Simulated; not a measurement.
```
CELL_PARAMETERS angstrom
      4.06417     0.00000     0.00000
      0.00000     4.06417     0.00000
      0.00000     0.00000    32.90266
ATOMIC_POSITIONS crystal
  Al 0.00000 0.00000 0.00152
  P  0.50000 0.00000 0.04160
  Al 0.50000 0.50000 0.08162
  P  0.00000 0.50000 0.12158
  Al 0.00000 0.00000 0.16156
  P  0.50000 0.00000 0.20155
  Al 0.50000 0.50000 0.24154
  P  0.00000 0.50000 0.28154
  Al 0.00000 0.00000 0.32153
  P  0.50000 0.00000 0.36151
  Al 0.50000 0.50000 0.40147
  P  0.00000 0.50000 0.44148
  Al 0.00000 0.00000 0.48157
  As 0.50000 0.00000 0.52483
  Al 0.50000 0.50000 0.56813
  As 0.00000 0.50000 0.61150
  Al 0.00000 0.00000 0.65486
  As 0.50000 0.00000 0.69820
  Al 0.50000 0.50000 0.74154
  As 0.00000 0.50000 0.78488
  Al 0.00000 0.00000 0.82823
  As 0.50000 0.00000 0.87158
  Al 0.50000 0.50000 0.91496
  As 0.00000 0.50000 0.95826
```

Levels used, each named beside its values: PBE (plane waves to 420 eV, PAW); HSE06 (plane waves to 420 eV, PAW). Geometries and values that name no level are of the first. No spin–orbit coupling; PBE gaps are too small against experiment. Its k-point mesh 6×6×1, Fermi–Dirac width 0.01 eV. HSE06 ran on meshes of its own (5×5×4); its edges and gaps are taken over the mesh and over extra points off it, mostly where PBE has its edges.

### Question
This cell holds two materials in layers. Name them, and give its gap and band alignment.

### Answer
A (001) superlattice of 6 double layers of AlP and 6 of AlAs (both in the zinc blende type), in-plane lattice that of GaAs; the cell holds Al12P6As6. Offsets are the edge of AlAs less that of AlP.
- strain of bulk AlP held on this lattice, in plane and along the normal = +4.35 %, then -4.48 %
- strain of bulk AlAs held on this lattice, in plane and along the normal = +0.33 %, then -0.33 %
- PBE gap of the superlattice over the mesh and listed points off it = 1.21 eV
- valence offset, AlAs less AlP (PBE) = +0.15 eV
- conduction offset, AlAs less AlP (PBE) = +0.41 eV
- alignment (PBE) = type II (staggered)
- valence offset, AlAs less AlP (HSE06 edges on the PBE line-up) = +0.17 eV
- conduction offset, AlAs less AlP (HSE06 edges on the PBE line-up) = +0.40 eV
- alignment (HSE06 edges on the PBE line-up) = type II (staggered)
